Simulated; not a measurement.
Reference: MgTe (P6_3mc), PBEsol, rigid bands (plane waves, PAW, scalar-relativistic); axes and stresses refer to this cell.

```yaml
crystal:
  lattice:
    - [4.56091, 0.00000, 0.00000]
    - [-2.28046, 3.94986, 0.00000]
    - [0.00000, 0.00000, 7.41081]
  atoms:
    - { symbol: Mg, position: [0.33333, 0.66667, 0.99658] }
    - { symbol: Mg, position: [0.66667, 0.33333, 0.49658] }
    - { symbol: Te, position: [0.33333, 0.66667, 0.37342] }
    - { symbol: Te, position: [0.66667, 0.33333, 0.87342] }
```

* **electron mass along x**: 0.183 mₑ
* **hole conductivity mass**: 1.39 mₑ
* **hole mass along z**: 1.00 mₑ

Q: Change: spin-orbit coupling switched on. What happens to electron mass along x, hole conductivity mass, hole mass along z?

A: electron mass along x moves little, to 0.180 mₑ; hole conductivity mass shrinks to 1.14 mₑ; hole mass along z shrinks to 0.89 mₑ.

Masses are for dilute carriers at 300 K, harmonic means over directions unless an axis is named. Spin-orbit coupling is left out unless a row names it; without it the gap and masses of crystals with these elements can be far off.
